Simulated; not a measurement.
The complex Ti vacancy + Ti vacancy in hcp Ti (the Ti site; Ti 2.94 Å away) and its isolated parts, neutral cells.

Method: PBE, PAW (plane waves to 420 eV). Cell and caveats: 48-site cell; 4×4×4 shifted k-points; no Hubbard U; not converged in cell size; the relaxation kept the symmetry of the starting site; flagged in the runs, for the vacancy and the complex alike: a host that isn't quite at rest in this cell.

```json
[
 {"defect": "Ti vacancy", "charge": "0", "E_f, elements as references (eV)": "2.10"},
 {"defect": "Ti vacancy", "charge": "0", "E_f, elements as references (eV)": "2.10"}
]
```

**Question.** Is the neutral complex bound, and by how much?

**Answer.** The complex has E_f = 4.06 eV: 2.10 + 2.10 − (4.06) = 0.14 eV, within the error of this cell, so no clear binding.
